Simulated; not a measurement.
Consider NbN in the rock salt structure (space group Fm-3m, No. 225).

```yaml
crystal:
  lattice:
    - [0.00000, 2.20563, 2.20563]
    - [2.20563, 0.00000, 2.20563]
    - [2.20563, 2.20563, 0.00000]
  atoms:
    - { symbol: N, position: [0.00000, 0.00000, 0.00000] }
    - { symbol: Nb, position: [0.50000, 0.50000, 0.50000] }
```

Cartesian axes are those of the cell as printed.

Calculations: r2SCAN (PAW, no spin-orbit coupling).

Base values:

| Property | Result |
|---|---|
| Shortest interatomic distance | 2.206 Å |

Now apply this change: uniaxial strain ε_yy = +2.30 %, all other strain components held at zero; the atoms relax in the strained cell.

**Question.** How does this affect the shortest interatomic distance?

**Answer.** The shortest interatomic distance remains 2.206 Å.

**Question.** What happens to the energy relative to the base?

**Answer.** The energy increases by 11 meV/atom.

Without a gap, meshes like the base's 18×18×18 leave anisotropic stresses uncertain by several tenths of a GPa, and small strain energies with them. Stability against distortions was not tested. The final runs are not spin-polarised.
